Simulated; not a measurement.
Take SnTe in the rock salt structure (space group Fm-3m, No. 225; a = 6.235 Å) as the base. Axes: x, y, z lie along the cube axes.

All numbers come from LDA, PAW, 420 eV (no spin-orbit coupling).

Strains are applied to the cell and any free atomic positions relax.

One change was made to it. Results:

The energy hardly moves; the pressure (mean of the normal stresses, compression positive) is still 0.00 GPa.

Problem. Name the change that was made.
A) tensor shear ε_xy = +0.57 %
B) tensor shear ε_xy = +1.71 %
C) tensor shear ε_xy = +2.00 %

Solution. A, tensor shear ε_xy = +0.57 %. For comparison, the energy relative to the base in the other runs: tensor shear ε_xy = +2.00 % gives +2.7 meV/atom; tensor shear ε_xy = +1.71 % gives +2.0 meV/atom.

Whether these cells are dynamically stable was not tested. The final runs are not spin-polarised.
